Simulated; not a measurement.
Surface dipole of H on the unreconstructed (111) surface of fcc Ni, ferromagnetic against coverage, at the site 'hollow Ni-Ni-Ni over Ni at depth 4.0 Å', the lowest in the largest cell among the sites where it stayed whole and in place in three cells or more (slabs this thin don't tell apart sites within some 0.05 eV). Each cell holds one H; the change of the work function counts from the clean slab in the same cell, the adsorption energy from ½ H2(g) (no zero-point or thermal terms).

The numbers are results of PBE (plane waves to 420 eV, PAW), not measurements.

Slabs of 4 planes (6.0 Å), the lower half held, dipole-corrected, Fermi-Dirac smearing 0.1 eV, no spin-orbit coupling.

```tsv
area an adsorbate A (Å²)	k-mesh	Δφ (eV)	E_ads (eV)	height (Å)	moment of the cell (μB)
21.5	7x7	0.02	-0.56	0.91	10.03
10.7	7x14	0.04	-0.55	0.89	4.69
5.4	14x14	-0.02	-0.55	0.86	1.97
```

All shifts of the work function are under 0.15 eV, near what meshes and slab thickness leave open, so there is no dipole to tell from them.

Topping's model of dipoles that weaken each other is not fitted: it wants three cells n × n with a clear dipole that keeps its sign and shrinks with coverage.

Binding. From the thinnest to the densest layer E_ads moves by 0.01 eV: the two ends are alike. The slabs are thin and the meshes differ from cell to cell, which leaves some hundredths of an eV open.
